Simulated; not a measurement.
# NaI, thickness series

Base system: NaI in the rock salt structure (space group Fm-3m, No. 225).

```xyz
2
Lattice="0.0000 3.2301 3.2301 3.2301 0.0000 3.2301 3.2301 3.2301 0.0000" Properties=species:S:1:pos:R:3 pbc="T T T"
I      0.0000     0.0000     0.0000
Na     3.2301     3.2301     3.2301
```

Cartesian axes are those of the cell as printed.

Free-standing slabs (2 atom(s) a layer) normal to the z axis with 15 Å of vacuum; in-plane cell held at bulk.

All numbers come from r2SCAN (PAW, no spin-orbit coupling).

Notes on the quantities. excess energy per area of both faces: slab less bulk energy over the cell's area: twice a surface energy.

```csv
variant,gap character,band gap,excess energy per area of both faces
base,–,4.45 eV,–
1 layer,"indirect, X → Γ",4.49 eV,–
2 layers,"indirect, Γ–X (50 % along) → Γ",4.65 eV,0.24 J/m²
3 layers,direct at Γ,4.57 eV,0.26 J/m²
4 layers,direct at Γ,4.54 eV,0.26 J/m²
5 layers,direct at Γ,4.52 eV,0.26 J/m²
6 layers,direct at Γ,4.50 eV,0.26 J/m²
7 layers,direct at Γ,4.49 eV,0.26 J/m²
```

The excess energy carries the mismatch between the slab's and the bulk's meshes. Spin-orbit coupling, missing from the scalar runs, can matter with I. Whether these cells are dynamically stable was not tested. Labels are those of the standard path for the cell's own space group.
